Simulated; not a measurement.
# bcc Mo (0 0 1) on zinc-blende InAs (0 0 1) (film strained to the substrate, faces as cut)

A periodic stack without vacuum, bcc Mo (0 0 1) on zinc-blende InAs (0 0 1) (film strained to the substrate, faces as cut): substrate slab As5In6, film Mo12, surface cells [[1, 0], [1, 1]] and [[-1, 1], [-1, -1]], film strained by -2.2 and -2.2 %, faces In/In and Mo/Mo as cut (like faces can put a slab off its formula).

The start was prepared with a machine-learned potential, and the result is one local minimum, with the in-plane cell held and forces under 0.04 eV/Å; the substrate is no longer zinc-blende at its faces. At both interfaces the outermost In layer and the As layer beneath it have changed places, already in the prepared start, so As and not In lies next to Mo.

Method: PBE (plane waves to 420 eV, PAW). Spin–orbit coupling is left out; the runs are not spin-polarised; PBE gaps are too small against experiment. Its k-point mesh 7×7×1, Fermi–Dirac width 0.05 eV.

| Item | Result |
|---|---|
| interface area | 19.1 Å² |
| period | 25.79 Å |
| gaps between the outermost planes at the two interfaces | 1.40 and 1.39 Å |
| As–Mo contacts across the interfaces within 1.22 times the sum of covalent radii | 10, mean 2.67 Å |
| In–Mo contacts across the interfaces within 1.22 times the sum of covalent radii | 8, mean 3.11 Å |

```yaml
crystal:
  lattice:
    - [4.37297, 0.00160, 0.09204]
    - [0.00306, 4.36888, -0.21888]
    - [1.65936, -3.07960, 26.01582]
  atoms:
    - { symbol: As, position: [0.74097, 0.83902, 0.02238] }
    - { symbol: As, position: [0.09373, 0.63105, 0.31502] }
    - { symbol: As, position: [0.65432, 0.01053, 0.19442] }
    - { symbol: As, position: [0.45054, 0.42355, 0.60756] }
    - { symbol: As, position: [0.53245, 0.25218, 0.43558] }
    - { symbol: In, position: [0.18514, 0.94922, 0.13343] }
    - { symbol: In, position: [0.22535, 0.36995, 0.05353] }
    - { symbol: In, position: [0.06301, 0.19099, 0.37499] }
    - { symbol: In, position: [0.62399, 0.57106, 0.25504] }
    - { symbol: In, position: [0.96504, 0.89224, 0.57646] }
    - { symbol: In, position: [0.50497, 0.81320, 0.49655] }
    - { symbol: Mo, position: [0.39303, 0.53794, 0.72171] }
    - { symbol: Mo, position: [0.89334, 0.03703, 0.72078] }
    - { symbol: Mo, position: [0.42207, 0.97894, 0.66283] }
    - { symbol: Mo, position: [0.92300, 0.47796, 0.66178] }
    - { symbol: Mo, position: [0.33082, 0.66099, 0.84470] }
    - { symbol: Mo, position: [0.83108, 0.16061, 0.84430] }
    - { symbol: Mo, position: [0.36077, 0.10159, 0.78532] }
    - { symbol: Mo, position: [0.86076, 0.60147, 0.78518] }
    - { symbol: Mo, position: [0.26930, 0.78347, 0.96660] }
    - { symbol: Mo, position: [0.76850, 0.28503, 0.96830] }
    - { symbol: Mo, position: [0.29821, 0.22559, 0.90907] }
    - { symbol: Mo, position: [0.79874, 0.72451, 0.90795] }
```
